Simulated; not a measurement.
Take PbS in the rock salt structure (space group Fm-3m, No. 225; a = 5.9027 Å) as the base.

Modification: every S is replaced by Si; the structure is relaxed again.

Levels (PAW): PBEsol (420 eV, spin-orbit coupling left out); PBEsol+SOC (420 eV, noncollinear with spin-orbit coupling).

The geometry is relaxed with PBEsol.

| Property | Value |
|---|---|
| PBEsol pressure | 0.0 GPa |

### Question
Predict the pressure from PBEsol+SOC.

### Answer
The pressure goes from zero to -0.4 GPa.

Single points use the geometry relaxed with PBEsol. The spin-orbit shifts are approximate. No phonon test of stability was made. As relaxed here, PbSi is a hypothetical phase, not in the database extracts checked. The runs without spin-orbit coupling are not spin-polarised.
